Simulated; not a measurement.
## AlAs, alloy series

The reference is AlAs in the zinc blende structure (space group F-43m, No. 216).

```yaml
crystal:
  lattice:
    - [0.00000, 2.86422, 2.86422]
    - [2.86422, 0.00000, 2.86422]
    - [2.86422, 2.86422, 0.00000]
  atoms:
    - { symbol: As, position: [0.75000, 0.75000, 0.75000] }
    - { symbol: Al, position: [0.00000, 0.00000, 0.00000] }
```

The other end (x = 1) is MgAs in the zinc blende structure (space group F-43m, No. 216; a hypothetical phase, not in the database extracts checked): 28.09 Å³/atom, gap zero; this end may not be an ambient phase.

Mg replaces a fraction x of Al; each row is one arrangement (x, atoms in the cell, starting space group or random), fully relaxed.

Calculations: PBE, no spin-orbit coupling.

Candidates:
(a) x(Mg) = 0.25, 8 atoms, Cm
(b) x(Mg) = 0.75, 8 atoms, P-43m
(c) x(Mg) = 0.75, 8 atoms, P-4m2
(d) x(Mg) = 0.333, 6 atoms, Imm2

Base values:

The volume per atom is 23.50 Å³.

**Question.** Order them by volume per atom, lowest first.

**Answer.** (a) x(Mg) = 0.25, 8 atoms, Cm (24.44 Å³), (d) x(Mg) = 0.333, 6 atoms, Imm2 (24.51 Å³), (c) x(Mg) = 0.75, 8 atoms, P-4m2 (25.28 Å³), (b) x(Mg) = 0.75, 8 atoms, P-43m (26.87 Å³)

Each cell is one ordered arrangement of few atoms, which overstates ordering effects compared with a random alloy. Whether these cells are dynamically stable was not tested. The final runs are not spin-polarised. An odd electron count without spin: MgAl3As4, MgAs, Mg3AlAs4 and MgAl2As3. Under x(Mg) = 0.75, 8 atoms, P-4m2 and x(Mg) = 0.333, 6 atoms, Imm2 the cell changed shape so far that it is another structure.
